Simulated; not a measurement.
# CsPbBr3: Au on a Br site, symmetric start

Consider a 20-atom supercell of CsPbBr₃ in the cubic perovskite structure (space group Pm-3m, No. 221; a = 5.8721 Å) at its relaxed geometry.

Modification: a neutral Au on a Br site, symmetric start, atoms relaxed at fixed cell.

Level of theory: PBEsol, scalar-relativistic without spin-orbit coupling. Γ-centred 3×3×3 mesh, Fermi–Dirac width 0.01 eV.

```csv
quantity,base,changed,shift
pressure,0.0 GPa,-0.3 GPa,-0.3 GPa
gap of the supercell,1.43 eV,1.30 eV,-0.13 eV
total moment of the cell,–,0.0 μB,–
energy gained by relaxation,–,0.05 eV,–
largest displacement of a host atom from its site in the perfect cell,–,0.11 Å,–
```

Final structure:

```xyz
20
Lattice="5.8721 -5.8721 -5.8721 -5.8721 5.8721 -5.8721 5.8721 5.8721 5.8721" Properties=species:S:1:pos:R:3 pbc="T T T"
Cs     0.0000    -0.0263    -5.8983
Cs     0.0000    -0.0263     0.0263
Cs     0.0000     5.8983     0.0263
Cs     5.8721     0.0263    -0.0263
Pb     2.8286     2.9360    -2.9360
Pb     2.9360     2.9360     2.9360
Pb    -2.8286     2.9360    -2.9360
Pb     2.9360    -2.9360    -2.9360
Au     0.0000     2.9360    -2.9360
Br     5.8721    -2.9360    -2.9360
Br     5.8721     2.9360    -2.9360
Br     5.8721     2.9360     2.9360
Br     2.8904     2.9360    -5.8704
Br     2.8904     2.9360    -0.0016
Br    -2.8904     2.9360    -5.8704
Br     2.9817    -2.9360    -5.8737
Br     2.8904     0.0016    -2.9360
Br    -2.8904     5.8704    -2.9360
Br     2.9817     5.8737     2.9360
Br     2.8904     5.8704    -2.9360
```

Cost of the whole job for the changed cell (relaxation, final SCF and bands): around 7 core-minutes (rough).

The magnetic state is the one reached from the starting moments; the real material's order can differ, and small cells can't hold many antiferromagnetic ones. The cell is small, so the values are those of an ordered compound at a high defect concentration; dilute-limit values will differ. The defect started on the symmetric site and kept its symmetry, so it may sit on a saddle. Spin-orbit coupling, missing from the scalar runs, can matter with Au and Pb. Seeded moments were not kept for Au on a Br site. Many cubic perovskites are stable only at high temperature; tilts and polar distortions were not tested. The defect cell is spin-polarised and ends with 0.0 μB. This is not the structure that CsPbBr3 has at room temperature and ambient pressure.
